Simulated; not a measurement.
Amorphous Si24O49Sr, 74 atoms at 2.29 g/cm³, one PBE-relaxed geometry, zone centre. Methods: PBE, scalar-relativistic without spin-orbit coupling; r2SCAN, scalar-relativistic without spin-orbit coupling; HSE06, scalar-relativistic without spin-orbit coupling. Plane waves to 420 eV (r2SCAN 500 eV); exact exchange is cut at the cell's faces. At PBE the levels at the filled edge of the gap are localised (band-tail or defect states), and the nearest spread-out levels lie 5.3 eV apart at the zone centre. All rungs ran without spin polarisation.

Preparation: random packing, a CHGNet melt and quench, and a DFT relaxation. O atoms were pushed apart under 1.9 Å during the dynamics, to hinder bonds among them. The hot cell started wider than the set density and was brought back towards it in steps. It is the lowest in DFT energy of 2 quenches. It is a model cell: composition and starting density were chosen by hand, and all elements were melted together. No dispersion term was used. Its density started from a set value of 2.29 and ended at 2.29 g/cm³. The simulated quench (nominally 400 K/ps over its main leg) is rapid and tends to freeze in more defects than a deposited or slowly cooled glass has. A cell of this size samples the disorder only roughly. The volume was held where the preparation left it and the shape relaxed, at a PBE pressure of 1.4 GPa. Stress components on the final sampling reach 1.4 GPa.

The relaxation ran on the zone centre alone. At PBE the level gap is 3.72 eV on a 2×2×2 Γ-centred mesh, and the spacing at the zone centre alone 3.71 eV.

Question: What zone-centre spacing does r2SCAN give, roughly?

Answer: 4.31 eV (+0.59 eV against PBE).

Question: What zone-centre spacing does HSE06 give, roughly?

Answer: 5.36 eV (+1.65 eV against PBE).

The highest filled and the lowest empty state spread over these numbers of atoms (participation numbers): PBE: 2.7 and 47.2; r2SCAN: 2.6 and 45.9; HSE06: 2.7 and 44.7.
